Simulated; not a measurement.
O2 on monolayer 1T SnS2, one in a 2x2 cell, energies for each (47.5 Å²). Energies are against O2(g), without zero-point or thermal terms; each row is named by its start.

Host crystal: monolayer 1T SnS2, with a band gap (PBE, scalar-relativistic without spin-orbit coupling).

Level of theory: PBE with D3(BJ) dispersion (plane waves to 420 eV, PAW).

Slab: 14 atoms; k 3x3x1, smearing 0.01 eV, dipole-corrected; 1 atoms held, the rest relaxed; each run with such symmetry as its start has; spin-polarised from one start with parallel moments (other orders not tried), no spin-orbit, no U.

A negative adsorption energy means that the adsorbate is more stable on the surface than in its reference. Heights count from the host atoms within 0.3 Å of the top one. Height, nearest host atom and drift are those of the O atom that started nearer the surface; the molecule ends lying nearly flat, and from the top S start that atom ends as the higher of the two.

| starting site | E_ads (eV) | height (Å) | nearest host atom (Å) | bonded to | change of the vacuum step (eV) | lateral drift (Å) | moment (μB) |
|---|---|---|---|---|---|---|---|
| top S | -0.07 | 3.58 | S 3.59 | none within bonding distance | -0.02 | 0.2 | 2.0 |
| over Sn at depth 1.5 Å | -0.09 | 3.02 | S 3.63 | none within bonding distance | -0.03 | 0.3 | 2.0 |
| hollow S-S-S over S at depth 3.0 Å | -0.09 | 3.03 | S 3.58 | none within bonding distance | -0.02 | 0.4 | 2.0 |
| bridge S-S (span 3.7 Å) | -0.09 | 3.09 | S 3.59 | none within bonding distance | -0.03 | 0.2 | 2.0 |
